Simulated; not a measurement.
**Si: energy against volume**

Si (diamond, Fd-3m, 20.172 Å³/atom at rest, cube axes along x, y and z) under an equal strain ε along all three axes. r2SCAN in a plane-wave DFT program (PAW, default set), 500 eV, 10×10×10 Γ-centred mesh, Fermi-Dirac smearing 0.05 eV; ions are relaxed within the symmetry of each cell.

Here V stands for volume and E for E less E0.

```csv
volume (Å³/atom),E less E0 (meV/atom),pressure (GPa)
18.410,?,?
18.985,23.41,6.66
19.277,12.95,4.83
19.572,5.66,3.11
19.870,1.39,1.50
20.172,0.00,0.00
20.476,1.36,-1.41
20.783,5.34,-2.72
21.093,11.80,-3.94
21.406,20.64,-5.08
```

Taking the third-order Birch-Murnaghan form, a cubic in V^(-2/3) for E over the 9 complete rows: With u = V^(-2/3) - 0.135, the rows have u = 0.005516, 0.004094, 0.002692, 0.001312, -0.000052, -0.001391, -0.002710, -0.004009, -0.005289. Least squares gives E = 0.000 + 68.7·u + 753764·u² + 564550·u³. Residuals (row less fit): 0.002, -0.004, 0.002, 0.001, 0.002, -0.001, 0.002, -0.003, 0.001; standard error 0.003 (degrees of freedom: 5). Its minimum lies at u = -0.000046, so V0 = (0.134954)^(-3/2) = 20.17. There d²E/du² = 1507000 and d³E/du³ = 3387000, so B0 = (4/9) × 20.17^(-7/3) × 1507000 × 0.160218 = 96.9 GPa (the last factor turns the table's units into GPa).

### Question
Predict the withheld E at V = 18.410 from the fit, and compare with the calculation.

### Answer
u = 0.008427, so E = 0.000 + 68.7 × 0.008427 + 753764 × 0.008427² + 564550 × 0.008427³ = 54.445 meV/atom. The calculation gives 54.42 meV/atom, 0.025 meV/atom below the prediction (0.0 % of the range of E in the table). The row lies outside the fitted rows, so this is an extrapolation. The fitted rows scatter only by rounding.

Other structures, which can take over under pressure, weren't tried. Rows are the converged runs of the series near zero and its far end; series whose fitted rows scatter by over a few per cent of the range, as at a crossing or softening among them, aren't shown in this form.
